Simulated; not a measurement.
A bare Ir wire along [111], 19 atoms a period, relaxed period 6.503 Å, atoms relaxed at each strain.

| strain | energy (meV a period) | axial force (nN) |
|---|---|---|
| -0.015 | +95.9 | -3.14 |
| +0.015 | +90.1 | +2.84 |

All values below come from PBE (plane waves to 420 eV, PAW). Mesh 1×1×10. No spin polarisation, so a magnetic state wasn't tested. Isolated but for its images some 11 Å away. An idealised model, cut from the bulk lattice. It keeps the symmetry and period of its start, so it need not be a minimum against all distortions. Values not marked SOC lack spin–orbit coupling. Buckling under compression is shut out by symmetry and the short period. Energies are free energies at a Fermi–Dirac width of 0.05 eV, from the unstrained cell.

Largest distance between nuclei across the axis 5.9 Å.

Q: Work out the axial stiffness dF/dε in two ways, and what it means for a modulus.

A: From the forces: (+2.84 − (-3.14))/0.030 = 199 nN. From the energies: (E₊ + E₋)/(ε² c) = 0.1860 eV/(0.015² × 6.503 Å) = 127.1 eV/Å = 204 nN. The two agree to within 3 %. A modulus needs an area, which is a convention at this size: a disc as wide as the nuclei (5.9 Å) gives 728 GPa, one 2.5 Å wider 359 GPa.
